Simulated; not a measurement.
Start of a relaxation of fluorite-type CoSi2 (0 0 1) on Si0.75Ge0.25, ordered (0 0 1), Sb on 1 of 2 substrate sites at each interface (film strained to the substrate, faces as cut), prepared with a machine-learned potential:

```
CELL_PARAMETERS angstrom
      5.53257     0.00000     0.01754
      0.00000     5.53278     0.01385
     -2.67900     0.06814    27.03832
ATOMIC_POSITIONS crystal
  Ge 0.03673 0.98002 0.13098
  Si 0.54692 0.47222 0.13190
  Sb 0.38649 0.87644 0.01980
  Si 0.03107 0.50926 0.03278
  Si 0.27121 0.22885 0.08105
  Si 0.76289 0.71692 0.08007
  Ge 0.15325 0.98594 0.33610
  Si 0.65245 0.48538 0.33684
  Si 0.82687 0.24051 0.18354
  Si 0.32383 0.72524 0.18191
  Ge 0.59827 0.98364 0.23397
  Si 0.10194 0.48627 0.23406
  Si 0.37867 0.24549 0.28529
  Si 0.87736 0.73003 0.28528
  Sb 0.24311 0.98164 0.54648
  Si 0.73501 0.46869 0.54481
  Si 0.92548 0.23654 0.38765
  Si 0.42350 0.72837 0.38786
  Ge 0.70152 0.97727 0.43971
  Si 0.19419 0.48189 0.43900
  Si 0.48271 0.24875 0.48812
  Si 0.95868 0.70481 0.49190
  Co 0.99432 0.60731 0.77147
  Co 0.49121 0.10485 0.77135
  Co 0.45670 0.60913 0.67405
  Co 0.94684 0.11649 0.67392
  Co 0.09898 0.62077 0.95981
  Co 0.58015 0.10366 0.95462
  Co 0.54306 0.60471 0.86510
  Co 0.03724 0.11063 0.86515
  Si 0.22022 0.85577 0.72574
  Si 0.72021 0.35525 0.72583
  Si 0.71232 0.85040 0.72576
  Si 0.21490 0.34780 0.72573
  Si 0.68284 0.86053 0.63108
  Si 0.18027 0.36403 0.63189
  Si 0.12990 0.80966 0.63388
  Si 0.63752 0.32205 0.62649
  Si 0.31422 0.85879 0.91110
  Si 0.82043 0.36175 0.91883
  Si 0.81756 0.85585 0.91813
  Si 0.31432 0.35954 0.91815
  Si 0.76959 0.85915 0.82076
  Si 0.26988 0.35864 0.82087
  Si 0.26405 0.85374 0.82019
  Si 0.76603 0.35535 0.82078
```

Computed with PBE (plane waves to 420 eV, PAW). No spin–orbit coupling; the runs are not spin-polarised. Its k-point mesh 5×5×1, Fermi–Dirac width 0.05 eV.

Held fixed: cell quantities a, b, gamma; free forces relaxed under 0.04 eV/Å.

Task: What does it relax into, and how much energy is released?

Result: The energy falls by 2.357 eV, and the end has space group P1.

```
CELL_PARAMETERS angstrom
      5.53260     0.00003    -0.00613
      0.00001     5.53280     0.00015
     -2.79418     0.00159    26.87602
ATOMIC_POSITIONS crystal
  Ge 0.97834 0.91725 0.12721
  Si 0.47983 0.41629 0.12802
  Sb 0.42562 0.91643 0.02366
  Si 0.92316 0.41686 0.01698
  Si 0.18349 0.19494 0.07631
  Si 0.72235 0.63852 0.07625
  Ge 0.08062 0.92197 0.33326
  Si 0.58870 0.41363 0.33411
  Si 0.75323 0.16915 0.17958
  Si 0.25769 0.66459 0.17892
  Ge 0.53100 0.91535 0.23153
  Si 0.03281 0.41820 0.23000
  Si 0.30841 0.17532 0.28217
  Si 0.80929 0.65942 0.28227
  Sb 0.11304 0.01432 0.54126
  Si 0.76211 0.35684 0.54158
  Si 0.86301 0.17114 0.38772
  Si 0.35779 0.66285 0.38261
  Ge 0.62880 0.90437 0.43679
  Si 0.14713 0.42603 0.43657
  Si 0.43520 0.19083 0.48776
  Si 0.91226 0.65468 0.48900
  Co 0.05175 0.66362 0.77515
  Co 0.55275 0.16300 0.77527
  Co 0.49555 0.65531 0.67491
  Co 0.00035 0.16131 0.67930
  Co 0.14269 0.65964 0.96510
  Co 0.65345 0.16969 0.96520
  Co 0.60069 0.66433 0.87139
  Co 0.10220 0.16263 0.87168
  Si 0.28148 0.91329 0.72785
  Si 0.77689 0.41586 0.72721
  Si 0.76987 0.90604 0.72718
  Si 0.27552 0.41012 0.72730
  Si 0.72037 0.91005 0.63246
  Si 0.21587 0.39917 0.63182
  Si 0.16563 0.85716 0.63275
  Si 0.68640 0.36102 0.62771
  Si 0.37600 0.91333 0.91871
  Si 0.87566 0.41374 0.91976
  Si 0.87509 0.91418 0.92037
  Si 0.37577 0.41453 0.92035
  Si 0.82756 0.91367 0.82412
  Si 0.32674 0.41302 0.82407
  Si 0.32588 0.91337 0.82317
  Si 0.82690 0.41293 0.82341
```
